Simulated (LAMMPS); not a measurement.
Atomistic model of a twist boundary about [110] in Al (fcc), boundary plane (110), in-plane axes [2-21] of one grain along [-221] of the other.

Model: classical force field (static), pair style eam/fs, file AlFe_mm.eam.fs, run in LAMMPS.

Starting crystal:

Al is modelled in the cubic space group Fm-3m (No. 225), the fcc (Cu type) structure, Pearson symbol cF4. Conventional cell: a = 4.033 Å, b = 4.033 Å, c = 4.033 Å, α = 90.00°, β = 90.00°, γ = 90.00°. Al on 4a is surrounded by 12 Al at 2.852 Å (cuboctahedral). (Neighbours: up to the widest gap in distance over summed covalent radii, below 1.35, at either atom.)

Q: Give the boundary energy (lowest found), the disorientation (full cubic symmetry), the excess volume as this potential yields it.

A: boundary energy (lowest found): 0.546 J/m²; disorientation (full cubic symmetry): 38.94 °; excess volume: 0.46 Å.

Caution: the potential EAM-type AlFe_mm.eam.fs is made for dilute Fe in Al. Caution: the lowest energy was reached by 1 of 61 starts, so a lower structure may have been missed.
